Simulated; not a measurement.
A user runs the unnamed code on ZrSe3 (P1, 8 atoms in the cell) and asks whether the run is sound. The aim is a self-consistent single point with DFT, r2SCAN, plane waves, default PAW files made with PBE.

Input as run:

Unnamed-code input:
```yaml
# ZrSe3
crystal:
  lattice:
    - [5.41090000, 0.00000000, 0.00000000]
    - [0.00000000, 3.74880000, 0.00000000]
    - [-1.22942100, 0.00000000, 9.36363500]
  atoms:
    - { symbol: Se, position: [0.75780900, 0.25544000, 0.54913400] }
    - { symbol: Se, position: [0.24599500, 0.74629400, 0.45114200] }
    - { symbol: Zr, position: [0.28333000, 0.23676100, 0.65688900] }
    - { symbol: Zr, position: [0.72154400, 0.75267500, 0.34301200] }
    - { symbol: Se, position: [0.45999000, 0.24263900, 0.17193600] }
    - { symbol: Se, position: [0.54666400, 0.76199000, 0.83010500] }
    - { symbol: Se, position: [0.87501800, 0.26623600, 0.16681600] }
    - { symbol: Se, position: [0.10964900, 0.73796300, 0.83096700] }
basis:
  ecutwfc: 50
kpoints:
  mp_grid: { grid: [3, 3, 2], shift: [0.5, 0.5, 0.5] }
hamiltonian:
  xc: r2scan
  pseudopotentials: { kind: paw }
scf:
  occupations: { method: cold, width: 0.2 eV }
output:
  forces: true
  eigenvalues: true
  stress: true
```

The program printed (abridged):

```
WARN basis.ecutwfc = 50 eV is below the records' recommended cutoff, and the density's cutoff is lower with it unless basis.ecutrho_ratio is high enough to …
   [... lines left out ...]
Pseudopotential: Se, paw, valence charge 16
Pseudopotential: Zr, paw, valence charge 12
Crystal: 8 atoms, lattice volume = 189.936 Å³
Basis set: ecut = 50 eV, 149 PW (Γ), exchange–correlation on 60×36×96 points (64 copies of the dense FFT grid, shifted against one another)
Bands: 72, of which v1, the nominal top of the filled ones, is band 60 counted from 1 (59 counted from 0)
Symmetry: 1 space group operations
Space group: P1 (ITA 1), of the structure as read, at distance tolerance 5.7e-5 Å
k-points: 9 of 18 (time reversal used)
PAW frozen core: Se, regenerated for the run's functional
PAW frozen core: Zr, regenerated for the run's functional
Initial density: superposition of atomic densities (neutral atoms: chi_scale 0, normalization atom), corrected by the library's trained network
Initial wavefunctions: pseudopotential atomic-orbital guess
Eigensolver: davidson
Functional: x = r2scan, c = r2scan; τ floored in thin density (d = 2e-4 eV/Å³)
SCF iter   1: F=—  HF=-37676.883845 eV  |F-HF|=—  |Δ(HF+E_count)|=         —  Δρ=1.89e0  dr2=4.83e3  dr2_τ=3.05e1  ethr=1.77e-3  ⟨swp⟩=1.0  Hψ=1380  notcnv=0
all-band conjugate gradients solve this SCF's bands
preconditioner: auto → LDOS
SCF iter   2: F=—  HF=-32720.113613 eV  |F-HF|=—  |Δ(HF+E_count)|=    4.96e3  S|Δr|=    0.00e0  Δρ=1.84e-1  dr2=1.06e2  dr2_τ=8.39e4  ethr=1.77e-3  ⟨swp⟩=10.0  Hψ=3799  notcnv=0  defer=29
   [... lines left out ...]
SCF iter   8: F=—  HF=-32637.004289 eV  |F-HF|=—  |Δ(HF+E_count)|=   3.07e-5  S|Δr|=    0.00e0  Δρ=2.98e-5  dr2=8.67e-6  dr2_τ=9.09e-8  ethr=9.50e-8  ⟨swp⟩=2.3  Hψ=896  notcnv=0  defer=32
SCF iter   9: F=—  HF=-32637.004275 eV  |F-HF|=—  |Δ(HF+E_count)|=   1.41e-5  S|Δr|=    0.00e0  Δρ=7.58e-6  dr2=6.60e-7  dr2_τ=5.34e-9  ethr=7.23e-9  ⟨swp⟩=2.3  Hψ=854  notcnv=0  defer=32
SCF iter  10: F=-32637.004275 eV  HF=-32637.004275 eV  |F-HF|=5.94e-8  |Δ(HF+E_count)|=   1.67e-7  S|Δr|=    0.00e0  Δρ=2.17e-6  dr2=6.55e-8  dr2_τ=3.48e-10  ethr=8.33e-11  ⟨swp⟩=15.3  Hψ=3272  notcnv=0
SCF 1 converged in 10 iterations: F = -32637.004275 eV  dr2 = 6.55e-8
Stability not checked (fill_not_monotonic)
Free energy (F): -32637.004275 eV
Internal energy: -32636.969298 eV  (E = F + TS)
E sigma→0 (E₀):  -32636.992616 eV
Entropy (-TS):   -0.034977 eV (-4.372 meV/atom)
Fermi energy:    14.893217 eV
--- Forces (eV/Å), atoms counted from 1 ---
  atom   1  Se    11.17199808    -1.18042888    -5.71650003
  atom   2  Se   -11.56781607     2.58489916     5.76234004
  atom   3  Zr    -2.64526427    -3.14912190     7.17751880
   [... lines left out ...]
  atom   8  Se    12.86773903    -0.84752176   -32.09521210
--- Stress (GPa, compression-positive) ---
     -764.048553       7.632830      64.235969
        7.632830    -761.783117      -4.242973
       64.235969      -4.242973    -757.786363
  P = ⅓ Tr σ = -761.2060 GPa (-7612.060 kbar)
  The stress holds the Pulay correction. Without it, at fixed plane waves, as pw.x and ABINIT print it: P = -8752.4898 GPa
```

Can these results be used? Check the input.

The run is not sound. The fault is this: a cutoff meant in Ry typed as a bare number, read as eV. A bare number is read in the key's own unit, and eV, Ry (13.6 eV) and Ha (27.2 eV) lie far apart, so the setting ends up far from the one that was meant. To fix it, convert the value to the unit that the key expects. The run converged in 10 iterations without an error; against the sound input the free energy goes up by 1080 eV/atom, the pressure goes from 3.23 to -761.2 GPa, the largest force goes from 1.528 to 34.59 eV/Å and no clean gap remains on the mesh (levels overlap or are partly filled), against 1.17 eV before. At a fixed set of plane waves, without the program's Pulay estimate, the pressure is -8752.49 GPa against 3.21 GPa.

The sound input it was made from differs as follows (other fixes are possible; its 500 eV is a sound cutoff for these files, not 50 Ry converted to eV):
```diff
-  ecutwfc: 50
+  ecutwfc: 500.0 eV
```

With that input, the run converged in 10 iterations: free energy E − TS (on the zero of these files) -41268.5663 eV; top of the valence band (on the code's own zero) 8.82 eV; gap on the k-point mesh 1.17 eV; pressure 3.23 GPa; largest force (vector length) 1.528 eV/Å (DFT, r2SCAN, plane waves, default PAW files made with PBE).

On the sound input: the starting cell comes from a database of published, mostly measured structures (it also holds non-ambient and calculated ones), without a prior relaxation at this level. Its atoms were displaced at random from the sites of space group no. 11. The pressure of about 3 GPa is that of the cell with its atoms displaced, so it doesn't by itself show that the undisplaced crystal is away from its equilibrium volume at this level. Forces in this geometry exceed 1 eV/Å. The unnamed code's pressure includes its estimate of the finite-basis (Pulay) stress. The shifted mesh does not hold Γ, so a gap read on it misses any band edge there.
